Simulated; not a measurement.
Defect: interstitial H in monoclinic ZrO2, charge state +1. The step: a direct jump of one H atom; the atom moves 1.03 Å along (0.06, -0.15, 0.12) of the unit cell; the moving atom starts with neighbours O at 0.99, O at 1.92 Å and ends with O at 0.98, O at 2.13 Å. DFT values are from the program (plane-wave PAW, 420 eV unless said) in a cell of 96 host sites, spin-restricted, static, with no finite-size correction. The charge state is imposed; whether it is stable for some Fermi level was not computed. Sites that were not tried may lie lower. For the PBE band: the saddle point's order was not checked.

```
Level                                                              Forward barrier (eV)  Cost of the band or of the saddle's single point
-----------------------------------------------------------------  --------------------  ------------------------------------------------
CHGNet universal potential (has no charge state), its own band                     0.20                                                 -
PBE, the Γ point alone, band relaxed                                               0.28                      very roughly 27 core-minutes
PBE, a 2×2×2 k-point mesh shifted by half a step, same geometries                  0.28                            roughly 5 core-minutes
r2SCAN at 500 eV, the Γ point alone, same geometries                                  ?                          roughly 100 core-seconds
```

**Question.** What belongs in the gaps?

**Answer.** 
- r2SCAN at 500 eV, the Γ point alone, same geometries, Forward barrier (eV): 0.34

The program is an electronic-structure code.
